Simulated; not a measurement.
Consider F vacancy in KF (Fm-3m), charge state +1. The step: one F atom jumps into the vacancy from a nearby F site; the atom moves 3.66 Å along (0.00, 0.48, 0.48) of the unit cell; the moving atom starts with neighbours 2 K at 2.66, 2 K at 2.72, 2 K at 2.77 Å and ends with 2 K at 2.66, 2 K at 2.72, 2 K at 2.77 Å. DFT values are from the program (plane-wave PAW, 420 eV unless said) in a cell of 64 host sites, spin-restricted, static, with no finite-size correction. The charge state is imposed; whether it is stable for some Fermi level was not computed. Forms of the defect that were not tried may lie lower. For the PBE band: the program found a first-order saddle point.

| Level | Forward barrier (eV) | Cost of the band or of the saddle's single point |
|---|---|---|
| CHGNet universal potential (has no charge state), its own band | 0.71 | - |
| PBE, the Γ point alone, band relaxed | 0.62 | roughly 40 core-minutes |
| PBE, a 2×2×2 k-point mesh shifted by half a step, same geometries | 0.64 | around 5 core-minutes (rough) |
| r2SCAN at 500 eV, the Γ point alone, same geometries | ___ | very roughly 100 core-seconds |

### Question
Complete the blanks.

### Answer

- r2SCAN at 500 eV, the Γ point alone, same geometries, Forward barrier (eV): 0.61

The program is a code for electronic structure.
